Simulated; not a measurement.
Gap of rock salt CdSe, (001) cell, strained to CaS (CdSe held in this type, which need not be the stable form; held in plane at the lattice of CaS), on one geometry relaxed at PBE.

Methods: r2SCAN (plane waves to 500 eV, PAW); HSE06 (plane waves to 420 eV, PAW). Geometries and values that name no level are of the first. Scalar-relativistic, without spin–orbit coupling. Its k-point mesh 8×8×6, Fermi–Dirac width 0.01 eV. HSE06 ran on meshes of its own (5×5×4); its edges and gaps are taken over the mesh and over extra points off it, mostly where PBE has its edges.

| level | gap (eV) |
|---|---|
| r2SCAN | ___ |
| HSE06 | 0.31 |

Problem. Complete the blanks.

Solution. 
- r2SCAN, gap (eV): 0.00
